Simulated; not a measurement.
Start of a relaxation of (CdSe)11/(CdTe)3 zinc blende (110) superlattice on CdTe (CdSe held in this type, which need not be the stable form):

```
CELL_PARAMETERS angstrom
      4.67978     0.00000     0.00000
      0.00000     6.61629     0.00000
      0.00000     0.00000    30.04850
ATOMIC_POSITIONS crystal
  Cd 0.00000 0.00000 0.00000
  Se 0.50000 0.25000 0.00000
  Cd 0.50000 0.50000 0.06967
  Se 0.00000 0.75000 0.06967
  Cd 0.00000 0.00000 0.13934
  Se 0.50000 0.25000 0.13934
  Cd 0.50000 0.50000 0.20902
  Se 0.00000 0.75000 0.20902
  Cd 0.00000 0.00000 0.27869
  Se 0.50000 0.25000 0.27869
  Cd 0.50000 0.50000 0.34836
  Se 0.00000 0.75000 0.34836
  Cd 0.00000 0.00000 0.41803
  Se 0.50000 0.25000 0.41803
  Cd 0.50000 0.50000 0.48770
  Se 0.00000 0.75000 0.48770
  Cd 0.00000 0.00000 0.55737
  Se 0.50000 0.25000 0.55737
  Cd 0.50000 0.50000 0.62705
  Se 0.00000 0.75000 0.62705
  Cd 0.00000 0.00000 0.69672
  Se 0.50000 0.25000 0.69672
  Cd 0.50000 0.50000 0.77049
  Te 0.00000 0.75000 0.77049
  Cd 0.00000 0.00000 0.84836
  Te 0.50000 0.25000 0.84836
  Cd 0.50000 0.50000 0.92623
  Te 0.00000 0.75000 0.92623
```

All values below come from PBE (plane waves to 420 eV, PAW). No spin–orbit coupling. Its k-point mesh 5×4×1, Fermi–Dirac width 0.01 eV.

Held fixed: cell quantities a, b, angles; free forces relaxed under 0.02 eV/Å.

Q: What does it relax into, and how much energy is released?

A: The energy falls by 0.248 eV, and the end has space group Pmm2, which the start had and the run cannot lower.

```
CELL_PARAMETERS angstrom
      4.67978     0.00000     0.00000
      0.00000     6.61629     0.00000
      0.00000     0.00000    29.88145
ATOMIC_POSITIONS crystal
  Cd 0.00000 0.01481 0.00163
  Se 0.50000 0.24247 0.00060
  Cd 0.50000 0.51260 0.06964
  Se 0.00000 0.74497 0.07028
  Cd 0.00000 0.01140 0.13988
  Se 0.50000 0.24560 0.13924
  Cd 0.50000 0.51066 0.20904
  Se 0.00000 0.74499 0.20924
  Cd 0.00000 0.01088 0.27882
  Se 0.50000 0.24512 0.27870
  Cd 0.50000 0.51080 0.34836
  Se 0.00000 0.74496 0.34836
  Cd 0.00000 0.01088 0.41790
  Se 0.50000 0.24512 0.41801
  Cd 0.50000 0.51066 0.48768
  Se 0.00000 0.74499 0.48748
  Cd 0.00000 0.01140 0.55684
  Se 0.50000 0.24560 0.55748
  Cd 0.50000 0.51260 0.62708
  Se 0.00000 0.74497 0.62643
  Cd 0.00000 0.01481 0.69508
  Se 0.50000 0.24247 0.69611
  Cd 0.50000 0.48533 0.76904
  Te 0.00000 0.74028 0.76980
  Cd 0.00000 0.98652 0.84836
  Te 0.50000 0.23950 0.84836
  Cd 0.50000 0.48533 0.92768
  Te 0.00000 0.74028 0.92692
```
